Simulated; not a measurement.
Consider the energy change from cell B to cell A (1 Ga replaced by Si, in a slab cell with four atoms a plane). Reaction: cell B + Si (diamond) → cell A + Ga (Cmce). Negative: the products are lower in energy.

Cell A: a slab of GaAs (zinc blende, F-43m) cut along (111), 40 atoms, hexagonal cell of 8.13 Å (57.2 Å²), symmetry Cm, 14.7 Å thick under 16 Å of vacuum, in-plane vectors held at the crystal's; planes from bottom to top: Ga | As4 | Ga4 | As4 | Ga4 | As4 | Ga4 | As4 | Ga4 | Ga2SiAs4, its two faces unlike (dipole correction applied); added, foreign or displaced atoms, below the bottom plane and within the planes: Si bound to 3 As at 2.34–2.44 Å; two times Ga bound to 3 As at 2.41–2.56 Å; Ga bound to 3 As at 2.55 Å; spin state with PBE: no moments, k-point mesh 3×3×1.
```
CELL_PARAMETERS angstrom
      8.12667     0.00000     0.00000
      4.06334     7.03790     0.00000
      0.00000     0.00000    30.93627
ATOMIC_POSITIONS crystal
  As 0.99978 0.00011 0.28127
  Ga 0.15703 0.15721 0.31715
  As 0.16686 0.16664 0.39713
  Ga 0.33310 0.33345 0.42244
  As 0.33318 0.33341 0.50310
  Ga 0.99942 0.00029 0.52733
  As 0.99772 0.00114 0.60858
  Ga 0.16910 0.16141 0.63612
  As 0.18728 0.17116 0.71927
  As 0.01866 0.49067 0.28761
  Ga 0.15703 0.68576 0.31715
  As 0.16686 0.66650 0.39713
  Ga 0.33934 0.83033 0.42098
  As 0.33569 0.83216 0.50198
  Ga 0.00049 0.49975 0.52992
  As 0.00174 0.49913 0.61109
  Ga 0.16910 0.66949 0.63612
  As 0.18728 0.64156 0.71927
  Si 0.31595 0.84202 0.71666
  As 0.49140 0.01797 0.28815
  Ga 0.68627 0.15686 0.31752
  As 0.66711 0.16645 0.39762
  Ga 0.83088 0.33965 0.42113
  As 0.83299 0.33642 0.50220
  Ga 0.50075 0.99928 0.52860
  As 0.50095 0.00002 0.60917
  Ga 0.66499 0.16751 0.63773
  As 0.62011 0.18995 0.71995
  Ga 0.84138 0.30475 0.72164
  As 0.49140 0.49063 0.28815
  Ga 0.66728 0.66636 0.30294
  As 0.66685 0.66658 0.38908
  Ga 0.83088 0.82947 0.42113
  As 0.83299 0.83060 0.50220
  Ga 0.50075 0.49997 0.52860
  As 0.50095 0.49903 0.60917
  Ga 0.66467 0.66766 0.63511
  As 0.66240 0.66880 0.71825
  Ga 0.84138 0.85387 0.72164
  Ga 0.33469 0.33266 0.24741
```

Cell B: a slab of GaAs (zinc blende, F-43m) cut along (111), 40 atoms, hexagonal cell of 8.13 Å (57.2 Å²), symmetry P3m1, 14.7 Å thick under 16 Å of vacuum, in-plane vectors held at the crystal's; planes from bottom to top: Ga | As4 | Ga4 | As4 | Ga4 | As4 | Ga4 | As4 | Ga4 | Ga3As4, its two faces unlike (dipole correction applied); added, foreign or displaced atoms, below the bottom plane and within the planes: three times Ga bound to 3 As at 2.42–2.53 Å; Ga bound to 3 As at 2.54 Å; spin state with PBE: run without spin, k-point mesh 3×3×1.
```xyz
40
Lattice="8.1267 0.0000 0.0000 4.0633 7.0379 0.0000 0.0000 0.0000 30.9363" Properties=species:S:1:pos:R:3 pbc="T T T"
As     0.0000     0.0000     8.6760
Ga     1.9126     1.1042     9.8074
As     2.0311     1.1727    12.2763
Ga     4.0633     2.3460    13.0659
As     4.0633     2.3460    15.5469
Ga     0.0000     0.0000    16.3463
As     0.0000     0.0000    18.8471
Ga     2.0311     1.1726    19.7357
As     2.2652     1.3078    22.2618
As     2.1429     3.4547     8.8847
Ga     4.0633     4.8294     9.8074
As     4.0633     4.6926    12.2763
Ga     6.1319     5.8436    13.0355
As     6.1085     5.8571    15.5314
Ga     2.0321     3.5187    16.3715
As     2.0430     3.5124    18.8500
Ga     4.0633     4.6926    19.7357
As     4.0633     4.4222    22.2618
Ga     5.9436     5.9523    22.3179
As     4.0633     0.1284     8.8847
Ga     6.2141     1.1042     9.8074
As     6.0956     1.1727    12.2763
Ga     8.1267     2.3886    13.0355
As     8.1267     2.3616    15.5314
Ga     4.0633     0.0005    16.3715
As     4.0633     0.0131    18.8500
Ga     6.0956     1.1726    19.7357
As     5.8614     1.3078    22.2618
Ga     8.1267     2.1712    22.3179
As     5.9838     3.4547     8.8847
Ga     8.1267     4.6919     9.3779
As     8.1267     4.6919    12.0370
Ga    10.1214     5.8436    13.0355
As    10.1448     5.8571    15.5314
Ga     6.0946     3.5187    16.3715
As     6.0836     3.5124    18.8500
Ga     8.1267     4.6919    19.6182
As     8.1267     4.6919    22.1410
Ga    10.3097     5.9523    22.3179
Ga     4.0633     2.3460     7.6375
```

Reference: Ga (Cmce), 4 atoms in the cell, k-point mesh 16×16×14 on the run's own vectors. Conventional cell: a = 4.5914 Å, b = 7.7352 Å, c = 4.5770 Å, α = 90.00°, β = 90.00°, γ = 90.00°.

Reference: Si (diamond, Fd-3m), 2 atoms in the cell, k-point mesh 10×10×10 on the run's own vectors. Conventional cell: a = b = c = 5.470 Å, α = β = γ = 90.00°.

Computed with an electronic-structure code (plane waves, PAW), the program's default PAW set, cutoff 420 eV. The structures are at rest with PBE, within the held lattices. Neutral cells; Fermi-Dirac smearing of at most 0.10 eV in the solids, energies taken to zero width. Larger cells are relaxed from a start prepared with the learned potential CHGNet, on a coarser mesh till forces fall under 0.03 eV/Å, which some starts already meet. A dispersion term (D3(BJ), or D4 for r2SCAN) was computed beside these levels and is taken off wherever the name lacks it. Nuclei at rest; no vibrational terms. Cells are local rest points, mostly with their start's symmetry. Values are for these cell sizes. Cell A has symmetry Cm and got no random move, so less symmetric positions, which may lie lower, weren't tried. Cell B has symmetry P3m1 and got no random move, so less symmetric positions, which may lie lower, weren't tried.

Q: Predict the value from PBE.

A: 1.11 eV, for cell B + Si (diamond) → cell A + Ga (Cmce).

The program is a code for electronic structure.
